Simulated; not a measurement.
Li vacancy in LiTaO3 (R3c) (start: the Li site; 80-site cell, 2×2×2 Γ-centred sampling), Ta-rich (Δμ(Li) = -0.60 eV, bounded by Li2O (Fm-3m); only phases computed here count, gases as isolated molecules at 0 K). Calculation: PBE, PAW (plane waves to 420 eV). In charge state −1 (not spin-polarised) the formation energy is 4.41 eV with the Fermi level at the valence-band maximum; take the Fermi level 1.60 eV above it, where this charge is the stable one. The crystal has 1.85 × 10^22 Li sites per cm³.

Question: Estimate the equilibrium concentration at 900 K in the dilute limit, leaving out vibrational entropy and degeneracy.

Answer: E_f = 4.41 + (−1)(1.6) = 2.81 eV; kT = 0.0776 eV; c = N exp(−E_f / kT) = 1.85 × 10^22 × exp(−36.2) ≈ 3 × 10^6 cm^-3. An error of 0.2 eV in E_f moves this by a factor of 13.
